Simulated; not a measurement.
Substrate model: Si(111) 1x1 surface, 6 top atoms, 3 bilayers, bottom bilayer H-capped and fixed, every top atom capped by F; cell 11.5 x 6.6 Å; about 7 Å thick over the host's atoms, 18 atoms held. Level of theory: PBE-D3(BJ) (plane waves to 420 eV, PAW). Sampling: 1x2x1 k points. The slab states were run without spin polarisation. A thicker slab, a larger cell or a denser mesh can move such energies by a tenth of an eV or more. No zero-point or entropy terms are included. Each state was relaxed from one prepared geometry.

One SiCl4 a cell is brought to Si(111):F. Relaxed result near the molecule:

```csv
atom,x (Å),y (Å),z (Å)
Si(a0),5.908,3.421,14.475
Cl(a1),7.567,4.330,13.721
Cl(a2),4.243,4.413,13.846
Cl(a3),5.987,3.470,16.509
Cl(a4),5.837,1.482,13.853
```

### Question
What is the adsorption energy against the free SiCl4 and the slab before, and how much of it is dispersion?

### Answer
-0.33 eV (negative: bound); the D3 term gives -0.33 eV of it. Its closest contacts to the rest of the cell: Cl(a2)...F(31) 3.31 Å, Cl(a4)...F(31) 3.32 Å, Cl(a1)...F(31) 3.34 Å.
